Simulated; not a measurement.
We consider cubic perovskite BaZrO3, described by PBE0 (plane waves, PAW).

Settings: plane-wave cutoff 460 eV, 6×6×6 k mesh, Fermi–Dirac smearing 0.01 eV, scalar-relativistic PAW data made under PBE.

Energies at three volumes about the minimum:

| V (Å³/atom) | E − E_lowest (meV/atom) |
|---|---|
| 14.356 | 5.02 |
| 14.805 | 0.00 |
| 15.093 | 4.18 |

**Question.** Fit a parabola by hand: where is the minimum, what lattice constant follows, and what is the bulk modulus?

**Answer.** Slopes: (0.00 − 5.02)/(14.805 − 14.356) = -11.180 and (4.18 − 0.00)/(15.093 − 14.805) = 14.514 meV/Å³. Curvature E″ = 2 × (14.514 − (-11.180))/(15.093 − 14.356) = 69.726 meV/Å⁶. From the middle of the first interval, the slope vanishes at V0 = 14.5805 − (-11.180)/69.726 = 14.741 Å³/atom. B = V0 E″ = 14.741 × 69.726 meV/Å³ × 0.1602 GPa per meV/Å³ = 165 GPa. With 5 atoms in the cube, a = (5 × 14.741)^(1/3) = 4.193 Å. The full Birch–Murnaghan fit to all volumes gives V0 = 14.733 Å³/atom and B0 = 166 GPa.

Measured, for comparison: bulk modulus 189 GPa (temperature not stated, not corrected to a static lattice; as tabulated in Sepliarsky et al. (2023), arXiv:2212.03924); lattice constant a 4.191 Å (temperature not stated, not corrected to a static lattice; as tabulated in Evaestov et al. (2010), arXiv:1010.1170). Computed less measured: bulk modulus -12 %.

Note: the relaxation could not lower the start's symmetry, so the cell can be a saddle point above a distorted one.
